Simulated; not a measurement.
# A computed series for ZrO2: pressure series

Consider ZrO₂ (space group P4_2/nmc, No. 137; a = 3.6208 Å, c = 5.2843 Å).

Cell and atoms are relaxed at each pressure.

All numbers come from PBE (plane waves to 420 eV, PAW, spin-orbit coupling left out), earlier PAW set.

```tsv
change	electron mass	c/a ratio	lattice parameter a	band gap
base	2.3 mₑ along c, 0.61 mₑ across (at Γ)	1.459	3.621 Å	4.04 eV
pressure −2 GPa	2.4 mₑ along c, 0.62 mₑ across (at Γ)	1.465	3.632 Å	4.04 eV
pressure −1 GPa	2.3 mₑ along c, 0.62 mₑ across (at Γ)	1.462	3.626 Å	4.04 eV
pressure 0.9 GPa	2.3 mₑ along c, 0.61 mₑ across (at Γ)	1.457	(withheld)	4.05 eV
pressure 2.1 GPa	2.3 mₑ along c, 0.61 mₑ across (at Γ)	1.454	3.610 Å	4.05 eV
pressure 4.5 GPa	2.2 mₑ along c, 0.60 mₑ across (at Γ)	1.449	3.598 Å	4.06 eV
pressure 9 GPa	2.1 mₑ along c, 0.59 mₑ across (at Γ)	1.441	(withheld)	4.08 eV
pressure 15 GPa	2.1 mₑ along c, 0.57 mₑ across (at Γ)	1.434	3.551 Å	4.05 eV
pressure 22.5 GPa	(withheld)	1.427	3.522 Å	4.02 eV
pressure 30 GPa	1.9 mₑ along c, 0.54 mₑ across (at Γ)	1.422	3.496 Å	3.94 eV
```

Question: Some entries are withheld; estimate them.

Answer: 
- pressure 0.9 GPa, lattice parameter a: 3.616 Å
- pressure 9 GPa, lattice parameter a: 3.577 Å
- pressure 22.5 GPa, electron mass: 2.0 mₑ along c, 0.56 mₑ across (at Γ)

Load acts through the strain it causes; cell and atoms are relaxed under it. Effective masses come from finite differences of ±0.01 Å⁻¹. No phonon test of stability was made. Competing high-pressure phases were not computed. This is not the structure that ZrO2 has at room temperature and ambient pressure.

The program is a quantum-chemistry and plane-wave code.
